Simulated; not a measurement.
A structure of TiAl (1 0 1) on alpha cristobalite (1 0 1) (film strained to the substrate, faces as cut) off equilibrium:

```
CELL_PARAMETERS angstrom
      8.73100     0.00000     0.01870
      0.00000     5.08305    -0.02307
      1.50698    -0.53202    22.82242
ATOMIC_POSITIONS crystal
  O  0.45359 0.27211 0.02723
  O  0.80886 0.74925 0.05386
  Si 0.52883 0.81009 0.16075
  Si 0.05908 0.20391 0.14704
  Si 0.40662 0.29641 0.09785
  Si 0.86275 0.70221 0.11838
  O  0.70954 0.73354 0.16424
  O  0.43916 0.59271 0.12214
  O  0.08590 0.25049 0.21620
  O  0.51489 0.09175 0.12958
  O  0.99527 0.90817 0.13682
  O  0.44734 0.84073 0.22663
  O  0.93490 0.40796 0.12395
  O  0.22448 0.23103 0.10976
  Si 0.13514 0.80564 0.34344
  Si 0.66493 0.27441 0.32233
  Si 0.01289 0.30063 0.28322
  Si 0.47902 0.76701 0.29387
  O  0.31869 0.76011 0.33374
  O  0.04374 0.60586 0.30160
  O  0.68568 0.39336 0.38824
  O  0.09217 0.10693 0.32818
  O  0.58930 0.98247 0.32387
  O  0.08371 0.74128 0.41144
  O  0.55594 0.47588 0.29018
  O  0.82922 0.25071 0.28470
  Si 0.78304 0.88913 0.51916
  Si 0.31507 0.23542 0.51245
  Si 0.65189 0.37046 0.45853
  Si 0.12214 0.73403 0.47998
  O  0.96381 0.80467 0.51919
  O  0.68408 0.64823 0.49231
  O  0.35040 0.23219 0.58084
  O  0.76887 0.14612 0.47876
  O  0.25575 0.94505 0.49251
  O  0.71604 0.97227 0.58477
  O  0.18196 0.44653 0.49817
  O  0.47293 0.29453 0.47291
  Ti 0.03446 0.12331 0.67378
  Ti 0.35973 0.13390 0.65945
  Ti 0.71086 0.11552 0.66229
  Al 0.87516 0.61348 0.66799
  Al 0.19553 0.63586 0.66606
  Al 0.53491 0.62471 0.66678
  Ti 0.01766 0.82504 0.76662
  Ti 0.35135 0.83995 0.76075
  Ti 0.68898 0.83110 0.76342
  Al 0.85069 0.32943 0.76821
  Al 0.18650 0.33637 0.76581
  Al 0.52018 0.33454 0.76317
  Ti 0.99988 0.53423 0.86794
  Ti 0.33311 0.53579 0.86250
  Ti 0.66941 0.53030 0.86634
  Al 0.82983 0.02605 0.86573
  Al 0.16798 0.03010 0.86226
  Al 0.50081 0.03727 0.86033
  Ti 0.98122 0.23567 0.95834
  Ti 0.31111 0.24784 0.95924
  Ti 0.63351 0.24390 0.96361
  Al 0.80970 0.73780 0.97246
  Al 0.15135 0.74051 0.96459
  Al 0.47865 0.74783 0.95609
```

Level of theory: PBE (plane waves to 420 eV, PAW). Spin–orbit coupling is left out; the runs are not spin-polarised. Its k-point mesh 3×5×1, Fermi–Dirac width 0.05 eV.

What forces act on the atoms (eV/Å, in the order given), and what is the pressure?


```json
[
 {"atom": "O1", "Fx": "0.061", "Fy": "0.422", "Fz": "-0.647"},
 {"atom": "O2", "Fx": "-0.117", "Fy": "-0.192", "Fz": "-1.423"},
 {"atom": "Si3", "Fx": "0.352", "Fy": "-0.071", "Fz": "-0.093"},
 {"atom": "Si4", "Fx": "-0.051", "Fy": "-0.084", "Fz": "0.110"},
 {"atom": "Si5", "Fx": "-0.119", "Fy": "-0.045", "Fz": "0.751"},
 {"atom": "Si6", "Fx": "-0.185", "Fy": "0.133", "Fz": "0.039"},
 {"atom": "O7", "Fx": "-0.033", "Fy": "0.012", "Fz": "0.110"},
 {"atom": "O8", "Fx": "-0.056", "Fy": "-0.032", "Fz": "-0.081"},
 {"atom": "O9", "Fx": "0.012", "Fy": "0.048", "Fz": "0.239"},
 {"atom": "O10", "Fx": "-0.088", "Fy": "0.140", "Fz": "-0.073"},
 {"atom": "O11", "Fx": "0.091", "Fy": "-0.016", "Fz": "0.033"},
 {"atom": "O12", "Fx": "-0.031", "Fy": "-0.005", "Fz": "0.176"},
 {"atom": "O13", "Fx": "0.039", "Fy": "-0.049", "Fz": "-0.059"},
 {"atom": "O14", "Fx": "0.127", "Fy": "0.031", "Fz": "-0.164"},
 {"atom": "Si15", "Fx": "-0.095", "Fy": "-0.128", "Fz": "0.253"},
 {"atom": "Si16", "Fx": "0.092", "Fy": "0.101", "Fz": "0.182"},
 {"atom": "Si17", "Fx": "0.017", "Fy": "-0.043", "Fz": "-0.285"},
 {"atom": "Si18", "Fx": "-0.011", "Fy": "0.057", "Fz": "-0.243"},
 {"atom": "O19", "Fx": "0.096", "Fy": "0.001", "Fz": "-0.040"},
 {"atom": "O20", "Fx": "0.011", "Fy": "0.007", "Fz": "0.000"},
 {"atom": "O21", "Fx": "0.011", "Fy": "0.004", "Fz": "-0.189"},
 {"atom": "O22", "Fx": "0.033", "Fy": "-0.021", "Fz": "0.013"},
 {"atom": "O23", "Fx": "-0.010", "Fy": "-0.017", "Fz": "0.002"},
 {"atom": "O24", "Fx": "0.010", "Fy": "0.032", "Fz": "-0.203"},
 {"atom": "O25", "Fx": "-0.045", "Fy": "-0.025", "Fz": "0.023"},
 {"atom": "O26", "Fx": "-0.060", "Fy": "-0.018", "Fz": "0.073"},
 {"atom": "Si27", "Fx": "0.073", "Fy": "0.047", "Fz": "-0.674"},
 {"atom": "Si28", "Fx": "-0.033", "Fy": "-0.026", "Fz": "-0.685"},
 {"atom": "Si29", "Fx": "0.003", "Fy": "-0.140", "Fz": "0.185"},
 {"atom": "Si30", "Fx": "0.086", "Fy": "0.108", "Fz": "-0.066"},
 {"atom": "O31", "Fx": "-0.098", "Fy": "0.021", "Fz": "0.209"},
 {"atom": "O32", "Fx": "0.041", "Fy": "0.046", "Fz": "0.011"},
 {"atom": "O33", "Fx": "-0.049", "Fy": "-0.311", "Fz": "0.728"},
 {"atom": "O34", "Fx": "0.012", "Fy": "-0.069", "Fz": "-0.003"},
 {"atom": "O35", "Fx": "0.041", "Fy": "0.070", "Fz": "0.056"},
 {"atom": "O36", "Fx": "0.091", "Fy": "0.121", "Fz": "0.976"},
 {"atom": "O37", "Fx": "0.050", "Fy": "-0.049", "Fz": "0.096"},
 {"atom": "O38", "Fx": "-0.064", "Fy": "0.007", "Fz": "-0.027"},
 {"atom": "Ti39", "Fx": "0.059", "Fy": "0.211", "Fz": "-0.453"},
 {"atom": "Ti40", "Fx": "0.130", "Fy": "0.639", "Fz": "-0.950"},
 {"atom": "Ti41", "Fx": "-0.396", "Fy": "0.414", "Fz": "-0.987"},
 {"atom": "Al42", "Fx": "-0.047", "Fy": "-0.304", "Fz": "0.039"},
 {"atom": "Al43", "Fx": "-0.061", "Fy": "-0.033", "Fz": "0.136"},
 {"atom": "Al44", "Fx": "0.212", "Fy": "-0.153", "Fz": "0.336"},
 {"atom": "Ti45", "Fx": "-0.056", "Fy": "-0.168", "Fz": "0.316"},
 {"atom": "Ti46", "Fx": "0.205", "Fy": "-0.332", "Fz": "0.512"},
 {"atom": "Ti47", "Fx": "-0.212", "Fy": "-0.319", "Fz": "0.308"},
 {"atom": "Al48", "Fx": "-0.028", "Fy": "-0.003", "Fz": "-0.262"},
 {"atom": "Al49", "Fx": "0.021", "Fy": "0.033", "Fz": "-0.324"},
 {"atom": "Al50", "Fx": "-0.021", "Fy": "0.070", "Fz": "-0.011"},
 {"atom": "Ti51", "Fx": "-0.081", "Fy": "0.189", "Fz": "0.111"},
 {"atom": "Ti52", "Fx": "0.199", "Fy": "0.118", "Fz": "-0.487"},
 {"atom": "Ti53", "Fx": "-0.205", "Fy": "0.134", "Fz": "-0.177"},
 {"atom": "Al54", "Fx": "0.007", "Fy": "0.125", "Fz": "0.215"},
 {"atom": "Al55", "Fx": "0.012", "Fy": "0.008", "Fz": "0.290"},
 {"atom": "Al56", "Fx": "-0.045", "Fy": "0.058", "Fz": "0.277"},
 {"atom": "Ti57", "Fx": "0.103", "Fy": "-0.215", "Fz": "0.168"},
 {"atom": "Ti58", "Fx": "0.215", "Fy": "-0.564", "Fz": "0.525"},
 {"atom": "Ti59", "Fx": "-0.263", "Fy": "-0.649", "Fz": "0.492"},
 {"atom": "Al60", "Fx": "0.065", "Fy": "0.277", "Fz": "0.877"},
 {"atom": "Al61", "Fx": "0.058", "Fy": "0.262", "Fz": "-0.082"},
 {"atom": "Al62", "Fx": "-0.070", "Fy": "0.134", "Fz": "-0.186"}
]
```

Pressure: -1.73 GPa.
